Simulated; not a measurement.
The slab is MgO(100), 3x3 primitive surface cells, 3 layers, lowest layer fixed; cell 8.9 x 8.9 Å; about 4 Å thick over its heavy atoms, 18 atoms held. The numbers are results of PBE-D3(BJ) (plane waves to 420 eV, PAW), not measurements. k mesh 1 x 1 x 1. The slab states were run without spin polarisation. A thicker slab, a larger cell or a denser mesh can move such energies by a tenth of an eV or more. All energies are electronic energies at 0 K, without vibrations. Relaxed states are local minima reached from one prepared geometry each.

One CH4 a cell is brought to MgO(100). Relaxed result near the molecule:

| atom | x (Å) | y (Å) | z (Å) |
|---|---|---|---|
| O(1) | 1.491 | 1.478 | 5.287 |
| Mg(24) | 2.980 | 2.968 | 5.248 |
| O(25) | 4.471 | 4.458 | 5.286 |
| C(a0) | 2.869 | 3.115 | 8.292 |
| H(a1) | 2.335 | 2.361 | 7.698 |
| H(a2) | 2.145 | 3.838 | 8.682 |
| H(a3) | 3.608 | 3.644 | 7.675 |
| H(a4) | 3.386 | 2.616 | 9.120 |

Task: What is the adsorption energy against the free CH4 and the slab before, and how much of it is dispersion?

Result: -0.22 eV (negative: bound); the D3 term gives -0.22 eV of it. Its closest contact to the surface is H(a3) to Mg(24) at 2.60 Å; no covalent or hydrogen bond holds it, so it is physisorbed.
